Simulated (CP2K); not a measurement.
## A worked fit of the energy of slabs against their depth, with one run withheld: a (111) slab of Sr (cut from a parent of space group no. 225; 4 atoms in the cell)

```xyz
4
Lattice="4.2863 0.0000 0.0000 2.1432 3.7121 0.0000 0.0000 0.0000 24.4993" Properties=species:S:1:pos:R:3 pbc="T T T"
Sr     0.0000     0.0000     7.0000
Sr     2.1432     1.2374    10.4997
Sr     4.2863     2.4747    13.9995
Sr     0.0000     0.0000    17.4993
```
(The smallest cell of the table.)

Level of theory: PBE, GPW, DZVP-MOLOPT-SR-GTH basis, GTH-PBE potentials (GTH_POTENTIALS) (CP2K).

Base settings: CUTOFF = 500 Ry; REL_CUTOFF = 50 Ry; SMEAR/METHOD = FERMI_DIRAC; ELECTRONIC_TEMPERATURE = 1160.45 K; KPOINTS/SCHEME = MONKHORST-PACK 4 4 1; GAMMA_CENTERED = T; XC_FUNCTIONAL = PBE; Sr/BASIS_SET = DZVP-MOLOPT-SR-GTH; Sr/POTENTIAL = GTH-PBE-q10; METHOD = GPW.

The starting cell has typed, rounded lattice constants, without a prior relaxation at this level. The slab is cut from that crystal, and its faces are unrelaxed. Its lattice was rescaled by up to half a per cent. Values carry the incompleteness of an atom-centred basis. Without a gap this mesh is coarse (it stands for a supercell whose shortest in-plane vector is 17 Å).

Deep slabs follow E = 2Aγ + N·e, so a straight line through E against N gives the surface energy without a separate bulk run; a round N·e is taken off to keep the numbers short. The area A is 15.911 Å².

```
atoms N  E − N·(-835.981 eV) (eV)
-------  ------------------------
4                          0.3461
5                          0.2580
6                               ?
7                          0.0853
8                         -0.0015
```

**Question.** Fit the line to the 4 rows given and predict the withheld one.

**Answer.** Means: x̄ = 6.0000, ȳ = 0.17198. Σ(x − x̄)(y − ȳ) = -0.8679 and Σ(x − x̄)² = 10.00, so b = -0.08679 and a = ȳ − b·x̄ = 0.69272; γ = a/2A = 0.349 J/m² (unrelaxed) and e = -836.0678 eV per atom. The largest residual of the fitted rows is 0.00077. At x = 6 the line gives 0.1720 eV. The run gave 0.1723 eV, a miss of 0.0003 eV. The table is a window of a longer ladder. The rows were chosen because the form fits them, the withheld one included, so this shows the method and is no test of the form.

Left out of this page: 2 runs of the series outside the window shown, repeating another row's setting, or not comparable.
